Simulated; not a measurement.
**Mg on the Al site + N vacancy (Mg_Al+V_N) in metastable zinc-blende AlN**

Method: PBE, PAW (plane waves to 420 eV). The supercell holds 64 host sites (2×2×2 repeats of the unit cell), with a 2×2×2 shifted k-point sampling for the final energies. Sites at the start: the Al site; N 1.91 Å away. Energies of charged states are corrected for periodic images (point charge plus alignment at distant sites). Dielectric constants: PBE linear response of the host. Host gap at this level: 3.31 eV. A cell of this size leaves errors of a few tenths of an eV. The semilocal functional narrows the gap, so deep levels can fall outside it. Spin–orbit coupling is left out. Each state is the lowest found from its start.

Formation energies E_f are given with the Fermi level at the valence-band maximum. Chemical conditions: Al-rich (Δμ(Al) = 0.00 eV, Δμ(N) = -2.69 eV, Δμ(Mg) = -0.035 eV, bounded by Mg17Al12 (I-43m); only phases computed here count, gases as isolated molecules at 0 K). Reference phases: Al: fcc Al, Mg: hcp Mg, N: N2 molecule in a box.

| charge | moment (μB) | largest move off a lattice site (Å) | image correction with alignment (eV) | E_f, Al-rich (eV) |
|---|---|---|---|---|
| +2† | not spin-polarised | 0.41 | 0.66 | – |
| +1 | 1.0 | 0.22 | 0.13 | 1.49 |
| 0 | not spin-polarised | 0.11 | 0.00 | 2.33 |

† Not settled in this cell, so no level is given: charge +2: carriers not clearly localised, no spin-polarised start tried.

Transition levels above the valence-band maximum: ε(+1/0) = 0.84 eV. With a charge missing or unsettled, these needn't be thermodynamic levels.

All states together cost roughly 24 core-minutes.
